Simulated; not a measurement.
BaAg2GeS4: pressure series

The reference is BaAg₂GeS₄ (space group I-42m, No. 121; a = 6.846 Å, c = 8.279 Å).

Cell and atoms are relaxed at each pressure.

All numbers come from PBE, PAW, 420 eV (scalar-relativistic without spin-orbit coupling).

Candidates:
(a) pressure 7.5 GPa
(b) pressure 0.3 GPa
(c) pressure 10 GPa
(d) pressure 0.7 GPa

For the base:

The c/a ratio is 1.209.

Problem. Order them by c/a ratio, highest first.

Solution. (b) pressure 0.3 GPa (1.206), (d) pressure 0.7 GPa (1.198), (a) pressure 7.5 GPa (1.118), (c) pressure 10 GPa (1.097)

Load acts through the strain it causes; cell and atoms are relaxed under it. No phonon test of stability was made. No other phases were tried under pressure.
